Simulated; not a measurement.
## Al2CdS4: transverse stress against strain

Al2CdS4 (I-4, 22.109 Å³/atom and stress up to 0.01 GPa in the relaxed cell, c along z) under a strain ε along a (axis x), the other axes held. PBEsol in a plane-wave DFT program (PAW, default set), 420 eV, 9×9×9 Γ-centred mesh, Fermi-Dirac smearing 0.05 eV; ions are relaxed, or left where forces stay under 0.02 eV/Å, within the symmetry of each cell. Stress is positive for a compressed cell.

Here s stands for strain and y for stress zz.

| strain (%) | stress zz (GPa) |
|---|---|
| -3.00 | ? |
| -1.50 | 0.53 |
| -0.75 | 0.25 |
| 0.00 | -0.01 |
| 0.75 | -0.25 |
| 1.50 | -0.49 |

Task: Using a straight line, estimate the missing y at s = -3.00 from the other rows, showing the fit.

Result: Means: s 0, y 0.006. About the means, the sum of products is -1.9050 and the sum of squares of s is 5.6250; the slope is their ratio. Least squares gives y = 0.006 - 0.3387·s. Residuals (row less fit): 0.016, -0.010, -0.016, -0.002, 0.012; standard error 0.016 (degrees of freedom: 3). The slope gives the elastic constant C13 = 33.9 ± 0.7 GPa (± standard error of the fit, which holds the terms cut off). At the withheld row, y = 0.006 - 0.3387 × (-3.00) = 1.022 GPa. The calculation gives 1.14 GPa, 0.118 GPa above the prediction (7.2 % of the range of y in the table). The row lies outside the fitted rows, so this is an extrapolation. From the scatter of the fitted rows alone, a prediction at this place has a standard error of 0.027 GPa, so the miss is 4.4 times that.

A polynomial of degree 2 through the 8 other runs of the series gives 1.13 there, so most of the miss is curvature that the fit leaves out. The relaxation started from a cell with rounded parameters (a = 5.55 Å, c = 10.3 Å), not a refined measured structure; how it stands against other phases or cation orders wasn't checked. Rows are the converged runs of the series near zero and its far end; series whose fitted rows scatter by over a few per cent of the range, as at a crossing or softening among them, aren't shown in this form, nor equations of state whose B0' disagrees with the runs' pressures. Most that stay on the fit to the last digits aren't either.
